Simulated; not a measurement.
## Response to strain in TiC

Start from TiC in the rock salt structure (space group Fm-3m, No. 225; a = 4.293 Å; relaxed with 0.1 eV smearing). Axes: x, y, z lie along the cube axes.

Strains are applied to the cell and any free atomic positions relax; under biaxial strain the out-of-plane vector relaxes too.

Level of theory: PBEsol (plane waves to 420 eV, PAW, no spin-orbit coupling).

Candidates:
(a) biaxial strain −0.83 %, plane normal [111], relaxed out of plane
(b) biaxial strain +2.08 %, plane normal [111], relaxed out of plane
(c) biaxial strain +0.83 %, plane normal [111], relaxed out of plane

Notes on the quantities. in-plane stress: mean in-plane stress (compression positive).

Task: Order them by in-plane stress, highest first.

Result: (a) biaxial strain −0.83 %, plane normal [111], relaxed out of plane (+4.8 GPa), (c) biaxial strain +0.83 %, plane normal [111], relaxed out of plane (-4.5 GPa), (b) biaxial strain +2.08 %, plane normal [111], relaxed out of plane (-10.7 GPa)

Stability against distortions was not tested. The final runs are not spin-polarised.

The program is a code for electronic structure.
